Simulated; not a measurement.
Starting structure for a constructed model of the (0001) surface of hcp Co, ferromagnetic, (√3x√3)R30° surface alloy, Sb on one Co site of the top plane (bottom of the slab: a bare face, its two planes held).

```yaml
crystal:
  lattice:
    - [3.73938, 2.15893, 0.00000]
    - [-3.73938, 2.15893, 0.00000]
    - [0.00000, 0.00000, 26.50000]
  atoms:
    - { symbol: Co, position: [0.33333, 0.00000, 0.30929] }
    - { symbol: Co, position: [0.66667, 0.66667, 0.30929] }
    - { symbol: Co, position: [0.00000, 0.33333, 0.30929] }
    - { symbol: Co, position: [0.33333, 0.33333, 0.38538] }
    - { symbol: Co, position: [0.66667, 0.00000, 0.38538] }
    - { symbol: Co, position: [0.00000, 0.66667, 0.38538] }
    - { symbol: Co, position: [0.33333, 0.00000, 0.46147] }
    - { symbol: Co, position: [0.66667, 0.66667, 0.46147] }
    - { symbol: Co, position: [0.00000, 0.33333, 0.46147] }
    - { symbol: Co, position: [0.33333, 0.33333, 0.53755] }
    - { symbol: Co, position: [0.66667, 0.00000, 0.53755] }
    - { symbol: Co, position: [0.00000, 0.66667, 0.53755] }
    - { symbol: Co, position: [0.33333, 0.00000, 0.61364] }
    - { symbol: Co, position: [0.66667, 0.66667, 0.61364] }
    - { symbol: Co, position: [0.00000, 0.33333, 0.61364] }
    - { symbol: Sb, position: [0.33333, 0.33333, 0.69071] }
    - { symbol: Co, position: [0.66667, 0.00000, 0.69071] }
    - { symbol: Co, position: [0.00000, 0.66667, 0.69071] }
```

Computed with PBE (plane waves to 420 eV, PAW).

Model: 18-atom slab, 10.1 Å thick at the start with caps and adatoms (thin: gaps and levels are the slab's own), 10x10x1 mesh, Fermi-Dirac 0.1 eV, dipole correction, 6 atoms held, the rest relaxed; symmetry of the start imposed; spin-polarised, no spin-orbit, no U. Held atoms (counted from 1): 1, 2, 3, 4, 5, 6.

Problem. Which atoms move most when this structure relaxes, how far, and what energy is gained?

Solution. the energy falls by 0.74 eV. It is one candidate, not shown to be the stable structure of the face. Moves over a fifth of the largest (Å, atoms counted from 1):

```
atom    Δx    Δy    Δz
----  ----  ----  ----
Sb16  0.00  0.00  0.73
```

Path of the relaxation:

| step | E − E_final (eV) | largest force component (eV/Å) |
|---|---|---|
| 1 | 0.737 | 2.882 |
| 2 | 0.357 | 1.465 |
| 3 | 0.134 | 0.801 |
| 4 | 0.022 | 0.283 |
| 5 | 0.003 | 0.091 |
| 6 | 0.000 | 0.023 |
| 7 | 0.000 | 0.003 |
